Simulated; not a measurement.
**Ti: pressure series**

Base system: Ti in the hcp (Mg type) structure (space group P6_3/mmc, No. 194; a = 2.939 Å, c = 4.650 Å).

Cell and atoms are relaxed at each pressure.

The values are results of PBE, no spin-orbit coupling, not measurements.

| change | shortest interatomic distance | density | c/a ratio |
|---|---|---|---|
| base | 2.878 Å | 4.57 g/cm³ | 1.582 |
| −2 GPa | ___ | 4.49 g/cm³ | 1.581 |
| −1 GPa | 2.887 Å | 4.53 g/cm³ | 1.582 |
| 3 GPa | 2.855 Å | 4.69 g/cm³ | 1.584 |
| 7 GPa | 2.826 Å | 4.84 g/cm³ | 1.585 |
| 15 GPa | 2.777 Å | 5.10 g/cm³ | 1.587 |
| 30 GPa | 2.705 Å | 5.54 g/cm³ | ___ |
| 50 GPa | 2.634 Å | 6.04 g/cm³ | 1.604 |
| 75 GPa | 2.569 Å | 6.60 g/cm³ | ___ |
| 100 GPa | ___ | 7.15 g/cm³ | 1.741 |

### Question
Complete the table.

### Answer

- −2 GPa, shortest interatomic distance: 2.896 Å
- 30 GPa, c/a ratio: 1.592
- 75 GPa, c/a ratio: 1.639
- 100 GPa, shortest interatomic distance: 2.452 Å

Each relaxation kept the symmetry of its starting cell; stability was not tested. So far from ambient conditions the real material may have changed phase. Run without spin polarisation: Ti.
